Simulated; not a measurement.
A periodic model of amorphous Si21Ge3O48: The frame is taken from the quench, at a set temperature of 300 K (mean kinetic temperature of the stretch 340 K), run with the CHGNet potential and a short-range wall. O atoms were pushed apart under 1.9 Å during the dynamics, to hinder bonds among them. The volume is set by the preparation, not predicted. It is a model cell: composition and starting density were chosen by hand, and all elements were melted together. The stretch lasted under a few ps.

```yaml
crystal:
  lattice:
    - [10.12725, 0.00000, 0.00000]
    - [0.00000, 10.12725, 0.00000]
    - [0.00000, 0.00000, 10.12725]
  atoms:
    - { symbol: Si, position: [0.60757, 0.70812, 0.91659] }
    - { symbol: Si, position: [0.40621, 0.76024, 0.35479] }
    - { symbol: Si, position: [0.70130, 0.64163, 0.39088] }
    - { symbol: Si, position: [0.79759, 0.20141, 0.85439] }
    - { symbol: Si, position: [0.34312, 0.55504, 0.15255] }
    - { symbol: Si, position: [0.38976, 0.35951, 0.63737] }
    - { symbol: Si, position: [0.97000, 0.88709, 0.02840] }
    - { symbol: Si, position: [0.01445, 0.15227, 0.04165] }
    - { symbol: Si, position: [0.54424, 0.87453, 0.68121] }
    - { symbol: Si, position: [0.52575, 0.12127, 0.77139] }
    - { symbol: Si, position: [0.41778, 0.03840, 0.23319] }
    - { symbol: Si, position: [0.99191, 0.40552, 0.91277] }
    - { symbol: Si, position: [0.64002, 0.22380, 0.22663] }
    - { symbol: Si, position: [0.89735, 0.06301, 0.26777] }
    - { symbol: Si, position: [0.91827, 0.85360, 0.46680] }
    - { symbol: Si, position: [0.15514, 0.54103, 0.68600] }
    - { symbol: Si, position: [0.38747, 0.31117, 0.34494] }
    - { symbol: Si, position: [0.13651, 0.64158, 0.41884] }
    - { symbol: Si, position: [0.93084, 0.95857, 0.74518] }
    - { symbol: Si, position: [0.06929, 0.59599, 0.10918] }
    - { symbol: Si, position: [0.40013, 0.91671, 0.97949] }
    - { symbol: Ge, position: [0.64797, 0.50267, 0.11777] }
    - { symbol: Ge, position: [0.22537, 0.85570, 0.75199] }
    - { symbol: Ge, position: [0.60297, 0.57684, 0.64902] }
    - { symbol: O, position: [0.37951, 0.90939, 0.68301] }
    - { symbol: O, position: [0.21705, 0.53987, 0.05979] }
    - { symbol: O, position: [0.93852, 0.99984, 0.40945] }
    - { symbol: O, position: [0.08980, 0.96259, 0.70950] }
    - { symbol: O, position: [0.80832, 0.76403, 0.38486] }
    - { symbol: O, position: [0.55123, 0.09811, 0.17561] }
    - { symbol: O, position: [0.40739, 0.21887, 0.70562] }
    - { symbol: O, position: [0.05477, 0.77537, 0.45274] }
    - { symbol: O, position: [0.59157, 0.02887, 0.64949] }
    - { symbol: O, position: [0.33400, 0.16182, 0.30474] }
    - { symbol: O, position: [0.55883, 0.69492, 0.35438] }
    - { symbol: O, position: [0.68794, 0.33334, 0.11054] }
    - { symbol: O, position: [0.85195, 0.15492, 0.00179] }
    - { symbol: O, position: [0.29019, 0.46008, 0.71822] }
    - { symbol: O, position: [0.07661, 0.27760, 0.95776] }
    - { symbol: O, position: [0.07184, 0.01171, 0.99819] }
    - { symbol: O, position: [0.58937, 0.57484, 0.81915] }
    - { symbol: O, position: [0.86893, 0.87250, 0.62204] }
    - { symbol: O, position: [0.96223, 0.48999, 0.04992] }
    - { symbol: O, position: [0.20407, 0.69015, 0.70086] }
    - { symbol: O, position: [0.09806, 0.53531, 0.53070] }
    - { symbol: O, position: [0.62595, 0.83101, 0.81583] }
    - { symbol: O, position: [0.33518, 0.97445, 0.10763] }
    - { symbol: O, position: [0.01667, 0.16471, 0.20506] }
    - { symbol: O, position: [0.85533, 0.35049, 0.83428] }
    - { symbol: O, position: [0.45363, 0.03523, 0.89194] }
    - { symbol: O, position: [0.86725, 0.10360, 0.74420] }
    - { symbol: O, position: [0.72894, 0.54879, 0.26255] }
    - { symbol: O, position: [0.89787, 0.87328, 0.88203] }
    - { symbol: O, position: [0.31844, 0.43383, 0.26190] }
    - { symbol: O, position: [0.53411, 0.42456, 0.61495] }
    - { symbol: O, position: [0.50656, 0.79544, 0.01554] }
    - { symbol: O, position: [0.64499, 0.19809, 0.83748] }
    - { symbol: O, position: [0.29478, 0.68978, 0.44795] }
    - { symbol: O, position: [0.32905, 0.34269, 0.49237] }
    - { symbol: O, position: [0.76498, 0.14797, 0.28321] }
    - { symbol: O, position: [0.55570, 0.28891, 0.34791] }
    - { symbol: O, position: [0.47700, 0.51517, 0.06413] }
    - { symbol: O, position: [0.88359, 0.94365, 0.15460] }
    - { symbol: O, position: [0.34950, 0.70188, 0.20942] }
    - { symbol: O, position: [0.03479, 0.74983, 0.06684] }
    - { symbol: O, position: [0.73202, 0.55938, 0.53144] }
    - { symbol: O, position: [0.09923, 0.59710, 0.26672] }
    - { symbol: O, position: [0.53988, 0.73998, 0.59344] }
    - { symbol: O, position: [0.27296, 0.84466, 0.91556] }
    - { symbol: O, position: [0.42900, 0.91735, 0.34317] }
    - { symbol: O, position: [0.70946, 0.63655, 0.01859] }
    - { symbol: O, position: [0.04954, 0.51460, 0.80846] }
```

These are PBE, scalar-relativistic without spin-orbit coupling (plane waves to 420 eV, PAW) values and carry that method's errors. Sampling: the zone centre alone; Fermi-Dirac width 0.02 eV; no spin polarisation.

What static pressure (without the ions' kinetic part) does the frame have on this sampling and cutoff?

1.04 GPa

Give the DFT forces beside those of the CHGNet potential, and the mean absolute difference of the components.


```
atom     Fx     Fy     Fz  Fx CHGNet  Fy CHGNet  Fz CHGNet
----  -----  -----  -----  ---------  ---------  ---------
Si1   -0.89  -0.03   1.27      -0.54      -0.06       1.30
Si2    0.99  -1.90  -1.73       1.11      -1.78      -1.58
Si3    1.86   0.38  -0.20       1.86       0.28      -0.44
Si4    3.03  -0.03   0.63       2.93       0.08       0.54
Si5    1.18  -1.58  -0.16       1.20      -1.50       0.03
Si6   -0.44   0.99   0.18      -0.38       1.03       0.22
Si7   -0.59   0.83  -0.24      -0.54       0.68      -0.37
Si8   -1.16   1.50   0.56      -0.90       1.42       0.54
Si9   -1.93   0.19   0.23      -1.84       0.42       0.43
Si10  -2.65  -0.43  -0.95      -2.57      -0.19      -0.85
Si11  -2.57  -0.23   0.80      -2.47      -0.24       0.69
Si12  -1.48   0.77  -0.94      -1.55       0.79      -0.92
Si13   0.29   0.35  -0.66       0.15       0.30      -0.71
Si14   1.30   0.24  -1.23       1.09       0.17      -1.07
Si15  -1.32  -1.50   0.78      -1.34      -1.37       0.86
Si16  -0.17   0.62   0.42      -0.17       0.65       0.47
Si17  -0.37  -0.42   0.60      -0.26      -0.32       0.57
Si18   0.56   1.32  -0.46       0.64       1.52      -0.55
Si19   0.23  -1.60  -0.37       0.16      -1.66      -0.41
Si20   1.13   0.45  -0.14       0.93       0.38      -0.30
Si21   0.45  -2.23  -0.46       0.54      -2.13      -0.43
Ge22  -0.26   1.11  -0.39      -0.18       0.86      -0.32
Ge23   0.45  -0.38  -1.26       0.36      -0.54      -0.95
Ge24   0.01   0.65  -0.99      -0.15       0.34      -0.91
O25    0.04  -0.35  -0.33       0.03      -0.46      -0.32
O26   -1.82   0.75  -1.45      -1.66       0.70      -1.51
O27   -0.15   0.98  -0.92      -0.10       0.98      -0.94
O28    1.11  -0.40   0.53       0.92      -0.32       0.56
O29    0.07   0.53   0.62       0.00       0.48       0.66
O30    0.76   0.39  -0.79       0.71       0.37      -0.75
O31    1.48  -1.71   1.57       1.45      -1.84       1.60
O32    0.50   0.12  -0.04       0.51      -0.03      -0.16
O33   -0.27  -0.68   0.82      -0.16      -0.69       0.69
O34    0.52  -0.19  -0.71       0.51      -0.16      -0.63
O35   -2.73   0.56   0.11      -2.63       0.70       0.32
O36   -0.85  -0.77   0.61      -0.92      -0.64       0.74
O37    0.35   0.03  -0.71       0.45      -0.07      -0.65
O38    0.14  -1.32  -0.50       0.20      -1.32      -0.46
O39    0.70  -0.87   0.33       0.66      -0.85       0.33
O40    0.74  -0.54  -0.17       0.61      -0.44      -0.18
O41   -0.22   0.82   0.39      -0.31       0.95       0.18
O42   -0.05  -0.24  -0.54       0.01      -0.19      -0.50
O43    0.07   0.31  -0.03       0.17       0.30       0.07
O44   -0.25   1.82   0.48      -0.20       1.94       0.50
O45    0.15  -1.31   1.24       0.10      -1.42       1.18
O46    0.73   0.53  -1.49       0.49       0.53      -1.59
O47    0.16   1.57   3.05       0.18       1.56       3.01
O48   -0.81  -0.74  -0.13      -0.77      -0.67      -0.10
O49    0.72   0.68   0.67       0.72       0.59       0.59
O50    1.38   1.84  -1.29       1.40       1.80      -1.30
O51   -0.11   0.53   0.32      -0.12       0.57       0.32
O52    0.51  -0.76   0.59       0.32      -0.82       0.48
O53    0.14   0.17   0.20       0.14       0.28       0.13
O54    1.64  -0.54   0.13       1.65      -0.66       0.08
O55   -0.30  -0.15   0.01      -0.19       0.12       0.07
O56   -0.20  -0.05  -0.58      -0.20      -0.03      -0.63
O57   -1.40   0.84   0.31      -1.51       0.73       0.27
O58   -0.47  -0.01  -0.25      -0.56      -0.06      -0.33
O59    0.01  -0.54  -1.06      -0.01      -0.56      -1.15
O60    0.85  -0.04   0.84       0.95      -0.07       0.83
O61   -1.53   1.28  -0.49      -1.53       1.23      -0.49
O62    0.16  -0.06   1.15       0.10       0.00       1.10
O63   -0.14  -0.35   0.38      -0.16      -0.29       0.42
O64    0.42   0.77   0.81       0.42       0.71       0.88
O65    0.47  -1.62   0.25       0.47      -1.56       0.30
O66   -0.27   0.77  -0.40      -0.34       0.84      -0.38
O67   -0.69  -0.02   1.65      -0.68      -0.03       1.81
O68    0.58  -0.52   0.27       0.72      -0.81       0.18
O69   -0.80  -0.54  -0.21      -0.84      -0.54      -0.49
O70   -0.15   0.73   0.09      -0.14       0.71       0.09
O71    0.63   0.02   0.19       0.48       0.07       0.20
O72    0.52  -0.78  -0.82       0.57      -0.74      -0.86
```
(forces in eV/Å)
Mean absolute difference 0.080 eV/Å against an r.m.s. DFT component of 0.91 eV/Å.
